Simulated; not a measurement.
The parent structure is TaC in the rock salt structure (space group Fm-3m, No. 225; a = 4.4623 Å). Axes: x, y, z lie along the cube axes.

Method: r2SCAN, spin-orbit coupling left out.

Before the change:

| Quantity | Result |
|---|---|
| Pressure | 0.0 GPa |
| Shortest interatomic distance | 2.231 Å |

It is then changed as follows: the symmetric strain tensor [-0.0085 -0.0014 0.0064; -0.0014 -0.0077 0.0101; 0.0064 0.0101 0.0039]; the atoms relax in the strained cell.

**Question.** Predict the new pressure.

**Answer.** The pressure (mean of the normal stresses, compression positive) goes from zero to 4.5 GPa.

**Question.** What does the calculation give for the shortest interatomic distance after the change?

**Answer.** The shortest interatomic distance shrinks by 0.019 Å (2.231 Å → 2.212 Å).

**Question.** How does this affect the energy relative to the base?

**Answer.** The energy grows by 7.4 meV/atom.

Without a gap, meshes like the base's 18×18×18 leave anisotropic stresses uncertain by several tenths of a GPa, and small strain energies with them. No phonon test of stability was made. The final runs are not spin-polarised. An odd electron count without spin: TaC.
